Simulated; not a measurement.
Start from ZrSiO4 (space group I4_1/amd, No. 141; a = 6.6776 Å, c = 6.0239 Å).

(Cell as relaxed with PBE.)

Levels (PAW, earlier PAW set): PBE (420 eV, no spin-orbit coupling); r2SCAN (500 eV, no spin-orbit coupling).

Each level relaxes its own structure.

```tsv
base	PBE	r2SCAN
volume per atom	11.19 Å³	10.95 Å³
lattice parameter a	6.678 Å	6.623 Å
```

Perturbation: cell and atoms relaxed at a pressure of 1.8 GPa.

```csv
quantity,PBE,r2SCAN
shortest interatomic distance,1.636 Å,…
c/a ratio,0.904,…
```

### Question
What does r2SCAN give?

### Answer

- shortest interatomic distance, r2SCAN: 1.621 Å
- c/a ratio, r2SCAN: 0.906

PBE's shortest interatomic distance lies 0.015 Å above r2SCAN's (0.9 %). Neither level is exact; r2SCAN is the comparison here, not a measurement.

Load acts through the strain it causes; cell and atoms are relaxed under it. Stability against distortions was not tested.
